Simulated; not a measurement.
System: PbI₂ (P3m1, No. 156, 15 atoms in the cell; start mp-567199). Method: PBE (PAW).

Run with plane-wave cutoff 500 eV, 12×12×2 k mesh (along the axes of the cell as run), Fermi–Dirac smearing 0.05 eV, scalar-relativistic PAW data made under PBE.

Cell (relaxed at this level):

```xyz
15
Lattice="4.6741 0.0000 0.0000 -2.3371 4.0479 0.0000 0.0000 0.0000 39.1089" Properties=species:S:1:pos:R:3 pbc="T T T"
Pb     0.0000     0.0000    33.3599
Pb     0.0000     2.6986    17.7140
Pb     0.0000     2.6986    25.5336
Pb     0.0000     2.6986     9.8967
Pb     0.0000     2.6986     2.0775
I      2.3371     1.3493     3.9366
I      2.3371     1.3493    27.3924
I      0.0000     0.0000     8.0377
I      0.0000     2.6986    31.5008
I      2.3371     1.3493    19.5729
I      0.0000     0.0000     0.2186
I      2.3371     1.3493    11.7557
I      2.3371     1.3493    35.2189
I      0.0000     0.0000    15.8549
I      0.0000     0.0000    23.6745
```

### Question
Give the computed band gap.

### Answer

- band gap = 2.44 eV (on the SCF k mesh)

Note: the relaxation could not lower the start's symmetry, so the cell can be a saddle point above a distorted one; the cell has widely spaced layers and the level no dispersion term, so their spacing and the moduli can rest on weak binding.

Spin–orbit coupling is not included; with these elements it can move the gap by several tenths of an eV or more.

The computed numbers hold no vibrational or temperature effects.

It cost very roughly 50 core-minutes of CPU time.

A start named mp-… is a Materials Project structure, which need not be a measured phase.
